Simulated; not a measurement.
Cell and atoms of molten Hf₁₈O₃₉Y₂: The frame is taken from the liquid, at a set temperature of 3300 K (mean kinetic temperature of the stretch 3269 K), run with the CHGNet potential and a short-range wall. O atoms were pushed apart under 1.9 Å during the dynamics, to hinder bonds among them. The volume is set by the preparation, not predicted. It is a model cell: composition and starting density were chosen by hand, and all elements were melted together. The stretch lasted under a few ps.

```
Hf18Y2O39
1.0
    9.17614     0.00000     0.00000
    0.00000     9.17614     0.00000
    0.00000     0.00000     9.17614
Hf O Y
18 39 2
Cartesian
  3.87230   7.83259   6.39795
  7.89060   7.05264   6.66562
  8.49435   5.24563   4.18413
  4.13803   5.76078   3.17258
  1.89953   3.44651   1.74810
  5.33480   8.33173   0.57889
  8.76708   1.15908   9.12203
  3.85097   2.05023   4.29311
  2.89945   8.88311   3.04930
  8.79339   4.13142   7.68571
  7.59115   5.88477   0.78584
  6.02181   2.44307   1.59709
  8.79920   1.98390   3.71429
  4.94007   4.69525   8.34363
  0.80319   9.13368   6.03747
  2.43445   4.79591   6.02723
  1.31080   6.38808   0.57667
  2.63774   1.78363   7.50575
  8.51734   6.94328   8.90329
  6.90045   5.06758   7.43267
  7.84174   3.49210   4.16290
  4.22962   3.54054   2.18764
  7.50701   0.92961   4.88508
  1.21352   4.75367   3.74300
  1.31651   7.88567   2.10956
  2.37325   1.11895   5.59898
  2.00541   2.35334   3.29318
  1.29871   3.21995   6.40134
  4.34898   7.44043   2.30741
  8.17681   9.14995   7.79233
  3.18447   7.04993   4.39368
  2.22094   8.71085   7.13312
  8.70210   5.91657   2.17813
  3.23990   3.55400   7.87188
  0.12474   4.48262   0.43604
  4.32745   9.11454   4.77452
  4.66482   6.65116   8.78461
  5.31733   2.55598   8.62423
  6.12864   7.41525   5.67386
  6.10997   5.68798   3.26266
  6.66585   0.81067   0.94621
  4.73719   8.79236   7.83403
  6.09782   4.33940   1.07740
  5.69893   1.77223   3.57203
  1.44844   1.95403   0.39305
  4.49791   1.99981   6.44214
  4.11996   5.80757   6.70709
  1.66577   6.14343   7.55584
  2.84511   5.06081   0.97897
  8.71445   7.26457   4.99683
  4.07317   4.04473   4.75296
  6.84010   7.48038   1.58553
  3.93568   0.66957   1.64786
  8.86384   5.28376   6.13470
  8.17023   2.30617   7.36730
  0.88910   0.16963   4.23499
  8.40254   2.16435   1.84613
  6.45057   1.23365   6.79414
  6.66366   8.01457   3.61691
```

Calculation: PBE, scalar-relativistic without spin-orbit coupling (plane waves to 420 eV, PAW). Sampling: the zone centre alone; Fermi-Dirac width 0.1 eV; no spin polarisation.

**Question.** What static pressure (without the ions' kinetic part) does the frame have on this sampling and cutoff?

**Answer.** 5.42 GPa

**Question.** Give the DFT forces beside those of the CHGNet potential, and the mean absolute difference of the components.

**Answer.** 
| atom | Fx | Fy | Fz | Fx CHGNet | Fy CHGNet | Fz CHGNet |
|---|---|---|---|---|---|---|
| Hf1 | 2.26 | -1.97 | -1.64 | 1.85 | -2.24 | -1.73 |
| Hf2 | -4.29 | -1.37 | 2.86 | -3.86 | -1.20 | 3.19 |
| Hf3 | 1.53 | 1.61 | -3.37 | 1.22 | 1.30 | -3.64 |
| Hf4 | 1.50 | -5.43 | 0.36 | 1.06 | -4.84 | 0.29 |
| Hf5 | 1.71 | 0.89 | -0.85 | 1.24 | 0.97 | -0.83 |
| Hf6 | -3.39 | 0.75 | 0.61 | -2.90 | 0.47 | 0.86 |
| Hf7 | -0.93 | 2.06 | 3.15 | -0.71 | 2.14 | 3.19 |
| Hf8 | 3.44 | 3.36 | 1.88 | 2.51 | 2.45 | 1.91 |
| Hf9 | -1.36 | -3.54 | -0.71 | -1.43 | -3.47 | 0.01 |
| Hf10 | 0.87 | -0.48 | -1.14 | 0.73 | -0.61 | -1.14 |
| Hf11 | -8.87 | -6.05 | 2.87 | -8.11 | -5.93 | 2.70 |
| Hf12 | -4.37 | 2.91 | 1.78 | -3.77 | 2.50 | 2.12 |
| Hf13 | 1.75 | -2.78 | 1.52 | 1.67 | -3.16 | 1.18 |
| Hf14 | -0.33 | -1.30 | -0.24 | -0.80 | -0.75 | -0.01 |
| Hf15 | -3.90 | 0.52 | -1.61 | -3.85 | 0.20 | -0.94 |
| Hf16 | 1.67 | 1.04 | -0.08 | 1.96 | 1.37 | -0.01 |
| Hf17 | 0.65 | 0.36 | -0.35 | 0.32 | 0.76 | 0.23 |
| Hf18 | 3.63 | 1.25 | -1.25 | 3.12 | 0.96 | -1.36 |
| O19 | 4.78 | 3.62 | -5.86 | 4.74 | 3.31 | -6.18 |
| O20 | 0.51 | 0.31 | 1.82 | 0.24 | 0.15 | 1.87 |
| O21 | -1.45 | 0.39 | 1.00 | -1.06 | 0.89 | 1.06 |
| O22 | -2.95 | -0.98 | 0.99 | -2.71 | -1.28 | 0.92 |
| O23 | 2.13 | -1.33 | 0.17 | 1.89 | -1.33 | -0.19 |
| O24 | 0.21 | -0.35 | 0.17 | 0.38 | -0.10 | 0.69 |
| O25 | 1.86 | -0.40 | -2.51 | 2.25 | -0.73 | -2.54 |
| O26 | -0.43 | 2.16 | 0.62 | 0.11 | 2.33 | 0.56 |
| O27 | -0.77 | -2.37 | 0.85 | -0.68 | -2.10 | 0.51 |
| O28 | -1.45 | -0.56 | 1.47 | -1.08 | -0.51 | 1.83 |
| O29 | 0.32 | 2.95 | -1.87 | 0.37 | 2.97 | -1.98 |
| O30 | 0.26 | -3.67 | -2.96 | -0.03 | -3.58 | -3.16 |
| O31 | -1.53 | -1.33 | 1.40 | -1.33 | -1.26 | 1.12 |
| O32 | 0.95 | -1.77 | 4.02 | 1.34 | -1.44 | 3.68 |
| O33 | 3.47 | 0.40 | 4.36 | 3.27 | 0.29 | 4.49 |
| O34 | -0.60 | 3.08 | 0.06 | -0.47 | 2.99 | -0.14 |
| O35 | 1.28 | -0.43 | -1.00 | 1.54 | -0.26 | -1.24 |
| O36 | -0.18 | 0.23 | -1.48 | -0.30 | 0.29 | -1.48 |
| O37 | 1.79 | -0.20 | 2.99 | 1.67 | -0.25 | 2.43 |
| O38 | 1.71 | 0.13 | 1.30 | 1.33 | 0.27 | 0.97 |
| O39 | 1.63 | 0.12 | 1.80 | 1.86 | 0.14 | 1.78 |
| O40 | 0.54 | 1.34 | 1.95 | 0.50 | 1.46 | 2.15 |
| O41 | 2.50 | -4.19 | -3.13 | 1.97 | -4.14 | -3.11 |
| O42 | 2.05 | 2.63 | 0.54 | 1.95 | 2.51 | 0.70 |
| O43 | 2.27 | 2.33 | -2.50 | 2.14 | 2.32 | -2.90 |
| O44 | -0.06 | 0.27 | -1.65 | -0.26 | 0.25 | -1.77 |
| O45 | -0.31 | -0.99 | -2.00 | 0.12 | -0.40 | -1.81 |
| O46 | -1.00 | -0.27 | -1.48 | -1.22 | -0.13 | -1.26 |
| O47 | -0.51 | -0.83 | -1.09 | -0.79 | -0.96 | -0.92 |
| O48 | -0.82 | -0.65 | 1.19 | -0.93 | -1.21 | 1.02 |
| O49 | -1.92 | 2.35 | 0.69 | -1.87 | 1.99 | 0.71 |
| O50 | 0.43 | 2.16 | -1.50 | 0.52 | 2.32 | -1.89 |
| O51 | -2.52 | 0.76 | 0.56 | -2.51 | 0.85 | 0.48 |
| O52 | -0.76 | 2.01 | -0.86 | -1.00 | 2.05 | -0.96 |
| O53 | 0.16 | -0.68 | -0.17 | 0.44 | -0.65 | -0.15 |
| O54 | 0.65 | 0.07 | -0.23 | 0.80 | -0.14 | 0.41 |
| O55 | 1.36 | 0.75 | 2.75 | 1.17 | 1.48 | 2.40 |
| O56 | -0.49 | 0.08 | -4.38 | -0.34 | 0.46 | -4.59 |
| O57 | 0.20 | 0.06 | -1.15 | -0.23 | 0.10 | -0.94 |
| Y58 | -3.79 | -0.11 | -0.63 | -2.97 | -0.86 | -0.37 |
| Y59 | -1.09 | 1.07 | 2.00 | -1.06 | 1.00 | 1.77 |
(forces in eV/Å)
Mean absolute difference 0.246 eV/Å against an r.m.s. DFT component of 2.11 eV/Å.
